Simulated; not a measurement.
Take SnTe in the rock salt structure (space group Fm-3m, No. 225; a = 6.3712 Å) as the base. Axes: x, y, z lie along the cube axes.

The values are results of r2SCAN (PAW, without spin-orbit coupling), earlier PAW set, not measurements.

For the base:

```
Property                        Result
-----------------------------  -------
Shortest interatomic distance  3.186 Å
Pressure                       0.0 GPa
```

Now apply this change: uniaxial strain ε_yy = −2.98 %, all other strain components held at zero, atoms relaxed at fixed cell.

**Question.** Predict the new energy relative to the base.

**Answer.** The energy goes up by 13 meV/atom.

**Question.** Estimate the effect on the pressure.

**Answer.** The pressure (mean of the normal stresses, compression positive) goes from zero to 1.6 GPa.

No phonon test of stability was made. The final runs are not spin-polarised. Gaps under 0.05 eV, about the width of the smearing, are given as zero.
